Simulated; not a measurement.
# CdIn2O4 (Fd-3m, No. 227, 14 atoms in the cell; start mp-19803)

These are HSE06 (PAW) values and carry that method's errors.

Numerical settings: plane-wave cutoff 500 eV, 4×4×4 k mesh, gaussian smearing 0.02 eV, scalar-relativistic PAW data made under PBE.

Cell (relaxed with r²SCAN):

```cif
data_Cd2In4O8
_chemical_formula_sum 'Cd2 In4 O8'
_space_group_name_H-M_alt 'P 1'
_space_group_IT_number 1
_cell_length_a 6.50602
_cell_length_b 6.50602
_cell_length_c 6.50602
_cell_angle_alpha 60.000
_cell_angle_beta 60.000
_cell_angle_gamma 60.000
loop_
_space_group_symop_operation_xyz
  'x, y, z'
loop_
_atom_site_label
_atom_site_type_symbol
_atom_site_fract_x
_atom_site_fract_y
_atom_site_fract_z
_atom_site_occupancy
Cd1 Cd 0.25000 0.25000 0.25000 1
Cd2 Cd 0.00000 0.00000 0.00000 1
In1 In 0.12500 0.62500 0.62500 1
In2 In 0.62500 0.62500 0.12500 1
In3 In 0.62500 0.12500 0.62500 1
In4 In 0.62500 0.62500 0.62500 1
O1 O 0.86188 0.86188 0.86188 1
O2 O 0.83563 0.38812 0.38812 1
O3 O 0.86188 0.86188 0.41437 1
O4 O 0.38812 0.83563 0.38812 1
O5 O 0.41437 0.86188 0.86188 1
O6 O 0.38812 0.38812 0.38812 1
O7 O 0.86188 0.41437 0.86188 1
O8 O 0.38812 0.38812 0.83563 1
```

For CdIn2O4 (Fd-3m, No. 227, 14 atoms in the cell; start mp-19803), the band gap is 2.53 eV (on the SCF k mesh).

Note: cell and atoms aren't relaxed at this level (largest force component 0.04 eV/Å, pressure -0.6 GPa).

Spin–orbit coupling is not included.

The computed numbers hold no vibrational or temperature effects.

It cost roughly 9 core-minutes of CPU time.

A start named mp-… is a Materials Project structure, which need not be a measured phase.
